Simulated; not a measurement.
Base system: Sr2NiMoO6 (space group Fm-3m, No. 225; a = 7.805 Å; ferromagnetic).

Computed with PBEsol, scalar-relativistic without spin-orbit coupling.

For the base:

| Quantity | Result |
|---|---|
| Lattice parameter a | 14.750 bohr |
| Width of the top valence band | 1.48 eV |
| Smallest direct gap | 0.94 eV |

Perturbation: cell and atoms relaxed at a pressure of 9 GPa.

What does the calculation give for the mean deformation potential ΔEg/Δln V of the fundamental (indirect, L to Γ) gap under this change?

The mean deformation potential ΔEg/Δln V of the indirect gap amounts to +2.0 eV: this gap narrows under compression, from 0.66 eV to 0.56 eV.

Estimate the effect on the lattice parameter a.

The lattice parameter a falls by 0.243 bohr, from 14.750 bohr to 14.507 bohr.

How does this affect the width of the top valence band?

The width of the top valence band rises by 0.254 eV, from 1.48 eV to 1.74 eV.

Predict the new smallest direct gap.

The smallest direct gap increases by 0.01 eV to 0.95 eV.

Load acts through the strain it causes; cell and atoms are relaxed under it. No phonon test of stability was made. Competing high-pressure phases were not computed. No Hubbard U is applied and the magnetic state is the run's own (Sr2NiMoO6 ferromagnetic); small cells can't hold the antiferromagnetic order that many such compounds have, so gaps and moments can be off. The two edges of the indirect gap lie in opposite spin channels, so it is a spin-flip gap. The cubic cell is that of the high-temperature phase; the octahedral tilts of the tetragonal room-temperature phase are left out.
